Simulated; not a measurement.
Take InHO2 (space group Pmn2_1, No. 31; a = 3.292 Å, b = 4.563 Å, c = 5.294 Å) as the base.

It is then changed as follows: a negative pressure, −1 GPa.

Levels (PAW): PBEsol (420 eV, no SOC); PBEsol+SOC (420 eV, with spin-orbit coupling).

The geometry is relaxed with PBEsol.

| Property | Value |
|---|---|
| PBEsol lowest conduction level above the VBM at special points | Γ 1.93 eV; Y 4.55 eV; Z 4.78 eV; T 5.67 eV |
| PBEsol pressure | -1.00 GPa |
| PBEsol electron mass | 0.23 mₑ (at Γ) |
| PBEsol gap character | direct at Γ |

Question: Predict the lowest conduction level above the VBM at special points, pressure, electron mass and gap character from PBEsol+SOC.

Answer: The lowest conduction level above the VBM at special points changes from Γ 1.93 eV; Y 4.55 eV; Z 4.78 eV; T 5.67 eV to Γ 1.93 eV; Y 4.55 eV; Z 4.77 eV; T 5.66 eV; the pressure stays essentially unchanged (-1.00 GPa against -1.04 GPa); the electron mass stays 0.23 mₑ (at Γ); the gap character stays direct at Γ.

Single points use the geometry relaxed with PBEsol. The spin-orbit shifts are approximate. Load acts through the strain it causes; cell and atoms are relaxed under it. Masses are band curvatures over ±0.01 Å⁻¹ around the edge. Whether these cells are dynamically stable was not tested.
